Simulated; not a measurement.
Start of a relaxation of bcc W (0 0 1) on zinc-blende GaSb (0 0 1) (film strained to the substrate, started from cuts of the bulks and a machine-learned relaxation; slabs Ga6Sb5 and W12, which can lie off the formulas), prepared with a machine-learned potential:

```xyz
23
Lattice="4.3930 0.0000 -0.1064 0.0000 4.3930 -0.1319 0.7199 -2.2811 25.7771" Properties=species:S:1:pos:R:3 pbc="T T T"
Ga     3.8831     0.0918     3.4199
Ga     2.6901     0.6072     0.8557
Ga     4.2128    -0.1920     9.5574
Ga     1.8943     1.8865     6.4780
Ga     3.1330     0.1856    15.2129
Ga     2.5588     2.1041    12.5613
Sb     4.9399     2.7738     1.0440
Sb     4.1311     1.9563     7.9594
Sb     1.7610    -0.3375     4.9576
Sb     5.3333     2.3809    14.7571
Sb     2.0649    -0.1347    11.2089
W      3.1977     0.2783    18.3693
W      1.0042     2.4775    18.3801
W      3.1595     2.4295    16.7095
W      0.9725     0.2327    16.7982
W      3.2818     0.3760    21.6968
W      1.0866    -1.8210    21.8130
W      3.2428    -1.8680    20.1403
W      1.0431     0.3281    20.1253
W      3.3838     0.4711    25.0106
W      1.1769    -1.7334    25.1172
W      3.3299    -1.7714    23.4612
W      1.1374     0.4201    23.4328
```

Calculation: PBE (plane waves to 420 eV, PAW). No spin–orbit coupling; the runs are not spin-polarised. Its k-point mesh 7×7×1, Fermi–Dirac width 0.05 eV.

Held fixed: cell quantities a, b, gamma; free forces relaxed under 0.04 eV/Å.

What does it relax into, and how much energy is released?

The energy falls by 1.336 eV, and the end has space group P1.

```xyz
23
Lattice="4.3838 -0.0001 -0.3030 0.0121 4.3931 0.1276 -0.4351 -0.7561 25.7924" Properties=species:S:1:pos:R:3 pbc="T T T"
Ga     3.3736     0.0759     3.1670
Ga     3.2019     0.1474     0.6784
Ga     3.7964    -0.1059     9.4165
Ga     1.3990     2.1816     6.5444
Ga     1.9938     1.9198    15.2831
Ga     1.8159     2.0006    12.7947
Sb     5.4236     2.3342     0.9276
Sb     3.6974     2.1359     7.9364
Sb     1.2910     0.0312     4.9113
Sb     4.1687     4.1251    14.8566
Sb     1.7115    -0.1500    11.1381
W      2.2152     1.8259    18.4718
W      0.0297     4.0222    18.6922
W      2.1120     4.0683    16.9812
W     -0.0834     1.8708    17.0858
W      2.4383     1.7307    21.6927
W      0.2400    -0.4657    21.7789
W      2.3239    -0.4193    20.0600
W      0.1380     1.7772    20.2771
W      2.6586     1.6367    24.8844
W      0.4628    -0.5602    24.9855
W      2.5472    -0.5146    23.2816
W      0.3608     1.6822    23.4910
```
